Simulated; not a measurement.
Ge–O bond length (Å)

A. GeO2 (quartz type, P3₁21)
B. GeO2 (rutile, P4₂/mnm)

Plane-wave PAW calculations with the program, its default PAW set. Each column's cells are at rest at that level. The structures are the rest points that the relaxations reached, not proven lowest. Atoms count as bonded under 1.18 times the sum of their covalent radii (1.35 for H and a metal); two metal atoms count in their first shell alone, and not where both have two or more other neighbours. Mean, with the range where bonds differ.

| cell | PBE | r2SCAN (own geometry) |
|---|---|---|
| A | 1.770 (1.767 to 1.772) | 1.746 (1.742 to 1.749) |
| B | 1.916 (1.899 to 1.949) | (withheld) |

Problem. Some entries are withheld; supply them.

Solution. 
- B, r2SCAN (own geometry): 1.888 (1.877 to 1.909)
